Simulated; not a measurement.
A self-consistent single point of HgF₂ (I4mm, 3 atoms in the cell) with the unnamed code

Method: PBEsol, default PAW files made with PBE (plane waves; the unnamed code).

Input:

Unnamed-code input:
```yaml
crystal:
  lattice:
    - [0.000000, 2.792071, 2.792071]
    - [2.792071, 0.000000, 2.792071]
    - [2.792071, 2.792071, 0.000000]
  atoms:
    - { symbol: Hg, position: [0.008954, 0.008954, -0.008954] }
    - { symbol: F, position: [0.750000, 0.750000, 0.750000] }
    - { symbol: F, position: [0.250000, 0.250000, 0.250000] }
basis:
  ecutwfc: 420.0 eV
kpoints:
  mp_grid: { grid: [8, 8, 8] }
hamiltonian:
  xc: pbesol
  pseudopotentials: { kind: paw }
scf:
  occupations: { method: fixed }
output:
  forces: true
  eigenvalues: true
  stress: true
```

Log, with long lists cut:

```
WARN dft: RAYON_NUM_THREADS=1 ignored (pool sized by the plan → 1); use --threads N
Pseudopotentials: kind: paw
Pseudopotential: Hg, paw, valence charge 20
Pseudopotential: F, paw, valence charge 7
Crystal: 3 atoms, lattice volume = 43.532 Å³
Basis set: ecut = 420 eV, 869 PW (Γ), exchange–correlation on 54×54×54 points (8 copies of the dense FFT grid, shifted against one another)
Bands: 21, of which v1, the nominal top of the filled ones, is band 17 counted from 1 (16 counted from 0)
Symmetry: 8 space group operations
Space group: I4mm (ITA 107), of the structure as read, at distance tolerance 3.5e-5 Å
k-points: 59 of 512 (time reversal used)
PAW frozen core: Hg, regenerated for the run's functional, and the local potential with it
PAW frozen core: F, regenerated for the run's functional, and the local potential with it
Initial density: superposition of atomic densities (neutral atoms: chi_scale 0, normalization atom), corrected by the library's trained network
Initial wavefunctions: pseudopotential atomic-orbital guess
Eigensolver: davidson
Functional: x = pbesol(κ = 0.804, μ = 0.12345679012345678), c = pbesol(β = 0.046)
SCF iter   1: F=—  HF=-15267.532125 eV  |F-HF|=—  |Δ(HF+E_count)|=         —  Δρ=1.66e-2  dr2=7.95e-2  ethr=1.77e-3  ⟨swp⟩=4.7  Hψ=4521  notcnv=0  defer=113
all-band conjugate gradients solve this SCF's bands
preconditioner: auto → none
SCF iter   2: F=—  HF=-15267.520072 eV  |F-HF|=—  |Δ(HF+E_count)|=   1.21e-2  Δρ=1.02e-2  dr2=3.03e-2  ethr=2.34e-4  ⟨swp⟩=2.0  Hψ=2600  notcnv=0  defer=114
SCF iter   3: F=—  HF=-15267.511676 eV  |F-HF|=—  |Δ(HF+E_count)|=   8.40e-3  Δρ=8.93e-4  dr2=1.96e-4  ethr=8.91e-5  ⟨swp⟩=2.1  Hψ=2049  notcnv=0  defer=116
SCF iter   4: F=—  HF=-15267.511679 eV  |F-HF|=—  |Δ(HF+E_count)|=   3.39e-6  Δρ=3.51e-4  dr2=1.76e-5  ethr=5.76e-7  ⟨swp⟩=2.4  Hψ=2037  notcnv=0  defer=98
SCF iter   5: F=—  HF=-15267.511671 eV  |F-HF|=—  |Δ(HF+E_count)|=   8.44e-6  Δρ=2.28e-5  dr2=1.23e-7  ethr=5.16e-8  ⟨swp⟩=2.7  Hψ=2284  notcnv=0  defer=2
SCF iter   6: F=-15267.511671 eV  HF=-15267.511671 eV  |F-HF|=6.09e-9  |Δ(HF+E_count)|=   5.91e-8  Δρ=4.66e-6  dr2=3.75e-9  ethr=2.94e-10  ⟨swp⟩=6.1  Hψ=5212  notcnv=0
SCF 1 converged in 6 iterations: F = -15267.511671 eV  dr2 = 3.75e-9
SCF converged after 6 iterations
Free energy (F): -15267.511671 eV
Harris-Foulkes:  -15267.511671 eV  (|F-HF|=6.09e-9)
Internal energy: -15267.511671 eV  (E = F + TS)
E sigma→0 (E₀):  -15267.511671 eV
Fermi energy:    6.410342 eV
--- Per-component energies (eV) ---
  E_band       = -501.249625
  E_kinetic    = 1010.249581
  E_local      = -3866.011754  (includes V_loc(G=0)·N_el)
  E_nonlocal   = 228.895295
  E_hartree    = 1579.049620
  E_xc         = -372.244140
  E_vxc        = -459.325622  (∫ρ·V_xc dr)
  E_paw        = -10187.754953  (= ΣΔE_a)
  E_vpaw       = -573.159766  (= ΣTr[D̂ρ^β])
  E_aug_tail   = 0.004735  (compensation charges beyond the density's cutoff)
  E_ewald      = -3660.113591
  E_core_change = 0.413537  (= ΣΔE_core)
  E_smearing   = -0.000000  (= −TS)
  E_closure    = 0.000000  (closes the sum)
  Σ components = -15267.511671   (vs F -15267.511671, Δ=0.00e0)
--- Forces (eV/Å), atoms counted from 1 ---
  atom   1  Hg     0.00000000     0.00000000    -0.17051843
  atom   2  F     -0.00000000    -0.00000000     0.08520725
  atom   3  F      0.00000000     0.00000000     0.08520725
  max |Σ_I F_I| component: 1.04e-4 eV/Å
--- Stress (GPa, compression-positive) ---
       -2.194725       0.000000       0.000000
        0.000000      -2.194725       0.000000
        0.000000       0.000000      -2.271999
  P = ⅓ Tr σ = -2.2205 GPa (-22.205 kbar)
  The stress holds the Pulay correction. Without it, at fixed plane waves, as pw.x and ABINIT print it: P = -2.8384 GPa
--- Band table (eV; the first three rows and the last of 59) ---
  k-point 0: bands = ["-104.8370", "-53.3099", "-53.3093", "-53.3093", "-14.4257", "-13.5436", "1.3836", "1.3836", "1.3897", "3.1666", "3.1789", "5.0231", "5.0231", "5.0388", "6.4068", "6.4068", "6.4103", "7.2120", "18.0348", "18.0447", "18.0447"]
  k-point 1: bands = ["-104.8370", "-53.3101", "-53.3095", "-53.3094", "-14.3836", "-13.5778", "1.4476", "1.4523", "1.5733", "3.1253", "3.1361", "4.4828", "4.9918", "5.0020", "6.1869", "6.3667", "6.3764", "7.9078", "17.1227", "18.2387", "18.2429"]
  k-point 2: bands = ["-104.8370", "-53.3106", "-53.3098", "-53.3095", "-14.2705", "-13.6700", "1.6141", "1.6169", "2.0726", "3.0775", "3.0845", "3.6870", "4.8257", "4.8303", "5.5537", "6.3126", "6.3182", "9.1831", "15.8455", "18.7406", "18.7442"]
  k-point 58: bands = ["-104.8370", "-53.3119", "-53.3101", "-53.3101", "-14.0312", "-13.8341", "1.2553", "2.6414", "2.6414", "3.3390", "3.3407", "3.3407", "3.4572", "3.8060", "5.4342", "6.2327", "6.2327", "11.4909", "14.8917", "17.9328", "19.1867"]
```

The run converged in 6 iterations.

The starting cell comes from a database of computed structures (which also holds hypothetical and non-ambient phases and stackings), without a prior relaxation at this level. Its lattice was rescaled by up to half a per cent. One atom was moved a little off its site on purpose. Spin-orbit coupling is off. The unnamed code's pressure includes its estimate of the finite-basis (Pulay) stress. Without the estimate this run gives -2.84 GPa.
